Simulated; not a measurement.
Response to strain in BAs

Base system: BAs in the zinc blende structure (space group F-43m, No. 216; a = 4.8093 Å). Axes: x, y, z lie along the cube axes.

Strains are applied to the cell and any free atomic positions relax; under biaxial strain the out-of-plane vector relaxes too.

The values are results of Kohn–Sham DFT with the PBE functional, run with PAW and 420 eV plane waves, without spin-orbit coupling, not measurements.

Notes on the quantities. energy relative to the base: free energy F.

```tsv
change	energy relative to the base	band gap	shortest interatomic distance	electron mass	gap character
base	0 meV/atom	1.21 eV	2.082 Å	1.1 mₑ along k, 0.22 mₑ across (off the special points)	–
biaxial strain −3.00 %, plane normal [001], relaxed out of plane	+25 meV/atom	0.82 eV	2.051 Å	1.1 mₑ along k, 0.21 mₑ across (off the special points)	indirect, Γ → Γ–X (78 % along)
biaxial strain −2.00 %, plane normal [001], relaxed out of plane	+11 meV/atom	0.95 eV	2.062 Å	1.1 mₑ along k, 0.21 mₑ across (off the special points)	indirect, Γ → Γ–X (78 % along)
biaxial strain −1.50 %, plane normal [001], relaxed out of plane	+6.1 meV/atom	1.02 eV	2.067 Å	1.0 mₑ along k, 0.22 mₑ across (off the special points)	indirect, Γ → Γ–X (82 % along)
biaxial strain −1.00 %, plane normal [001], relaxed out of plane	+2.7 meV/atom	1.08 eV	2.072 Å	1.1 mₑ along k, 0.22 mₑ across (off the special points)	indirect, Γ → Γ–X (82 % along)
biaxial strain −0.50 %, plane normal [001], relaxed out of plane	+0.7 meV/atom	1.15 eV	2.077 Å	1.1 mₑ along k, 0.22 mₑ across (off the special points)	indirect, Γ → Γ–X (82 % along)
biaxial strain +1.50 %, plane normal [001], relaxed out of plane	+5.7 meV/atom	0.91 eV	2.098 Å	1.0 mₑ along k, 0.22 mₑ across (off the special points)	indirect, Γ → Γ–M (82 % along)
biaxial strain +2.00 %, plane normal [001], relaxed out of plane	+10 meV/atom	0.82 eV	2.104 Å	1.1 mₑ along k, 0.22 mₑ across (off the special points)	indirect, Γ → Γ–M (76 % along)
biaxial strain +2.50 %, plane normal [001], relaxed out of plane	+15 meV/atom	0.72 eV	2.109 Å	1.1 mₑ along k, 0.22 mₑ across (off the special points)	indirect, Γ → Γ–M (76 % along)
biaxial strain +3.00 %, plane normal [001], relaxed out of plane	+22 meV/atom	0.63 eV	2.115 Å	1.1 mₑ along k, 0.22 mₑ across (off the special points)	indirect, Γ → Γ–M (76 % along)
```

Masses are band curvatures over ±0.01 Å⁻¹ around the edge. Along k means along the line from Γ to the band edge. Whether these cells are dynamically stable was not tested. Labels are those of the standard path for the cell's own space group.
